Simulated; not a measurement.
An input for (SiC)5/(AlN)5 wurtzite (11-20) superlattice on GaN (SiC held in this type, which need not be the stable form):

Input:
```yaml
crystal:
  lattice:
    - [5.573901338, 0.0, 0.0]
    - [0.0, 5.243723764, 0.0]
    - [0.0, 0.0, 15.341606028]
  atoms:
    - { symbol: Si, position: [-0.00144169, -0.006036818, 0.000024345] }
    - { symbol: C, position: [-0.012058297, 0.360997209, 0.000950211] }
    - { symbol: Si, position: [0.66810839, 0.493963182, 0.000024345] }
    - { symbol: C, position: [0.678724997, 0.860997209, 0.000950211] }
    - { symbol: Si, position: [0.503928615, -0.012114029, 0.098552845] }
    - { symbol: C, position: [0.492985582, 0.363483205, 0.097818335] }
    - { symbol: Si, position: [0.162738085, 0.487885971, 0.098552845] }
    - { symbol: C, position: [0.173681118, 0.863483205, 0.097818335] }
    - { symbol: Si, position: [0.001803638, -0.010686449, 0.1986052] }
    - { symbol: C, position: [-0.004780148, 0.364414649, 0.1986052] }
    - { symbol: Si, position: [0.664863062, 0.489313551, 0.1986052] }
    - { symbol: C, position: [0.671446848, 0.864414649, 0.1986052] }
    - { symbol: Si, position: [0.503928615, -0.012114029, 0.298657555] }
    - { symbol: C, position: [0.492985582, 0.363483205, 0.299392065] }
    - { symbol: Si, position: [0.162738085, 0.487885971, 0.298657555] }
    - { symbol: C, position: [0.173681118, 0.863483205, 0.299392065] }
    - { symbol: Si, position: [-0.00144169, -0.006036818, 0.397186055] }
    - { symbol: C, position: [-0.012058297, 0.360997209, 0.396260189] }
    - { symbol: Si, position: [0.66810839, 0.493963182, 0.397186055] }
    - { symbol: C, position: [0.678724997, 0.860997209, 0.396260189] }
    - { symbol: Al, position: [0.499412572, 0.005957022, 0.496992371] }
    - { symbol: N, position: [0.504972235, 0.387702388, 0.495908062] }
    - { symbol: Al, position: [0.167254128, 0.505957022, 0.496992371] }
    - { symbol: N, position: [0.161694465, 0.887702388, 0.495908062] }
    - { symbol: Al, position: [-0.005425449, 0.013522049, 0.598165686] }
    - { symbol: N, position: [0.000162943, 0.388501403, 0.59921488] }
    - { symbol: Al, position: [0.672092149, 0.513522049, 0.598165686] }
    - { symbol: N, position: [0.666503757, 0.888501403, 0.59921488] }
    - { symbol: Al, position: [0.496563786, 0.013102446, 0.6986052] }
    - { symbol: N, position: [0.498827838, 0.389144497, 0.6986052] }
    - { symbol: Al, position: [0.170102914, 0.513102446, 0.6986052] }
    - { symbol: N, position: [0.167838862, 0.889144497, 0.6986052] }
    - { symbol: Al, position: [-0.005425449, 0.013522049, 0.799044714] }
    - { symbol: N, position: [0.000162943, 0.388501403, 0.79799552] }
    - { symbol: Al, position: [0.672092149, 0.513522049, 0.799044714] }
    - { symbol: N, position: [0.666503757, 0.888501403, 0.79799552] }
    - { symbol: Al, position: [0.499412572, 0.005957022, 0.900218029] }
    - { symbol: N, position: [0.504972235, 0.387702388, 0.901302338] }
    - { symbol: Al, position: [0.167254128, 0.505957022, 0.900218029] }
    - { symbol: N, position: [0.161694465, 0.887702388, 0.901302338] }
basis:
  ecutwfc: 500
  ecutrho_ratio: 4
  xc_grid: 4
kpoints:
  mp_grid: { grid: [4, 5, 2] }
hamiltonian:
  xc: r2scan
  dispersion: none
  pseudopotentials: { kind: paw }
scf:
  n_extra_bands: 14
  occupations: { method: fermi_dirac, width: 0.01 }
  convergence: { dr2_threshold: 0.000000001 }
output:
  eigenstates:
    kpoints:
      - [0, 0, 0]
      - [0, 0, 0.5]
      - [0.5, 0.5, 0]
      - [0.5, 0, 0]
      - [0, 0.5, 0]
    e_range: [-4, 6]
    localisation: true
  eigenvalues: true
```

All values below come from r2SCAN (plane waves to 500 eV, PAW). Spin–orbit coupling is left out. Its k-point mesh 4×5×2, Fermi–Dirac width 0.01 eV.

What does the end of the output print (band table and long remarks left out, numbers rounded to eight decimals)?


```
SCF converged after 10 iterations
Free energy (F): -18194.679836 eV
Harris-Foulkes:  -18194.679836 eV  (|F-HF|=8.73e-11)
Internal energy: -18194.679836 eV  (E = F + TS)
E sigma→0 (E₀):  -18194.679836 eV
Fermi energy:    9.548200 eV
--- Per-component energies (eV) ---
  E_band       = 260.258307
  E_kinetic    = 2892.499237
  E_local      = -3422.587807  (includes V_loc(G=0)·N_el)
  E_nonlocal   = 1029.547267
  E_hartree    = 1152.131517
  E_xc         = -1977.758823
  E_vxc        = -2345.340306  (∫ρ·V_xc dr)
  E_paw        = -12218.735013  (= ΣΔE_a)
  E_vpaw       = -316.987588  (= ΣTr[D̂ρ^β])
  E_aug_tail   = 0.000250  (compensation charges beyond the density's cutoff)
  E_vtau       = 118.864237  (kinetic-family band-sum trace: ∫τ·v_τ [+ j·A + Jᵃ·Aᵃ] dr)
  E_ewald      = -5647.867671
  E_core_change = -1.908794  (= ΣΔE_core)
  E_smearing   = 0.000000  (= −TS)
  E_closure    = 0.000000  (closes the sum)
  Σ components = -18194.679836   (vs F -18194.679836, Δ=0.00e0)
```

Cost: about 3 core-minutes (a rough figure).
